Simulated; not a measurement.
Starting structure for O on monolayer 1H WS2, one in a 3x3 cell, started at the site 'bridge S-S (span 3.2 Å)'.

```
CELL_PARAMETERS angstrom
      9.56220     0.00000     0.00000
     -4.78110     8.28111     0.00000
      0.00000     0.00000    22.50000
ATOMIC_POSITIONS crystal
  W  0.11111 0.22222 0.50000
  W  0.11111 0.55556 0.50000
  W  0.11111 0.88889 0.50000
  W  0.44444 0.22222 0.50000
  W  0.44444 0.55556 0.50000
  W  0.44444 0.88889 0.50000
  W  0.77778 0.22222 0.50000
  W  0.77778 0.55556 0.50000
  W  0.77778 0.88889 0.50000
  S  0.22222 0.11111 0.56983
  S  0.22222 0.44444 0.56983
  S  0.22222 0.77778 0.56983
  S  0.55556 0.11111 0.56983
  S  0.55556 0.44444 0.56983
  S  0.55556 0.77778 0.56983
  S  0.88889 0.11111 0.56983
  S  0.88889 0.44444 0.56983
  S  0.88889 0.77778 0.56983
  S  0.22222 0.11111 0.43017
  S  0.22222 0.44444 0.43017
  S  0.22222 0.77778 0.43017
  S  0.55556 0.11111 0.43017
  S  0.55556 0.44444 0.43017
  S  0.55556 0.77778 0.43017
  S  0.88889 0.11111 0.43017
  S  0.88889 0.44444 0.43017
  S  0.88889 0.77778 0.43017
  O  0.05556 0.27778 0.60450
```

All values below come from PBE (plane waves to 420 eV, PAW).

Slab: 28 atoms; k 2x2x1, smearing 0.01 eV, dipole-corrected; 1 atoms held, the rest relaxed; no symmetry held; spin-polarised, no spin-orbit, no U, no dispersion correction. Held atoms (counted from 1): 5.

Task: Which atoms move most when this structure relaxes, how far, and what energy is gained?

Result: the energy falls by 3.67 eV. At the end it is bonded to S. In PBE it is, or lies within 0.03 eV of, the lowest of the starts that converged. Moves over a fifth of the largest (Å, atoms counted from 1):

| atom | Δx | Δy | Δz |
|---|---|---|---|
| O28 | 0.76 | 1.36 | 0.62 |

Path of the relaxation:

| step | E − E_final (eV) | largest force component (eV/Å) |
|---|---|---|
| 1 | 3.669 | 2.714 |
| 3 | 2.820 | 1.120 |
| 5 | 2.637 | 0.445 |
| 7 | 2.225 | 2.609 |
| 9 | 1.220 | 1.945 |
| 11 | 0.352 | 0.792 |
| 13 | 0.047 | 0.261 |
| 15 | 0.000 | 0.003 |
